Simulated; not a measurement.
## KI: strain along the normal

KI (rock salt, Fm-3m, 42.978 Å³/atom at rest) under an equal strain ε in the (001) plane with the normal axis free, as in a coherent film. PBEsol in a plane-wave DFT program (PAW, default set), 420 eV, 8×8×8 Γ-centred mesh, Fermi-Dirac smearing 0.05 eV; ions are relaxed within the symmetry of each cell.

Here s stands for strain and y for normal strain.

| strain (%) | normal strain (%) |
|---|---|
| -1.50 | 0.37 |
| -1.00 | 0.26 |
| -0.50 | 0.14 |
| 0.00 | 0.00 |
| 0.50 | -0.09 |
| 1.00 | -0.21 |
| 1.50 | -0.33 |
| 3.00 | ? |

Q: Fit y against s with a straight line, and predict the withheld value at s = 3.00.

A: Means: s 0, y 0.020. About the means, the sum of products is -1.6350 and the sum of squares of s is 7.0000; the slope is their ratio. Least squares gives y = 0.020 - 0.2336·s. Residuals (row less fit): 0.000, 0.006, 0.003, -0.020, 0.007, 0.004, 0.000; standard error 0.010 (degrees of freedom: 5). Most of the scatter is the row at zero strain: the rest cell kept a small residual pressure (0.007 GPa), so it is slightly too short and the line misses the origin. The slope, about -0.23, is the elastic response of the normal axis, −2C12/C11 for this plane. At the withheld row, y = 0.020 - 0.2336 × 3.0 = -0.681%. The calculation gives -0.69%, 0.009% below the prediction. The row lies outside the fitted rows, so this is an extrapolation. From the scatter of the fitted rows alone, a prediction at this place has a standard error of 0.016%, so the miss is 0.6 times that.

Rows are the converged runs of the series near zero and its far end; series whose fitted rows scatter by over a few per cent of the range, as at a crossing or softening among them, aren't shown in this form. Most that stay on the fit to the last digits aren't either.
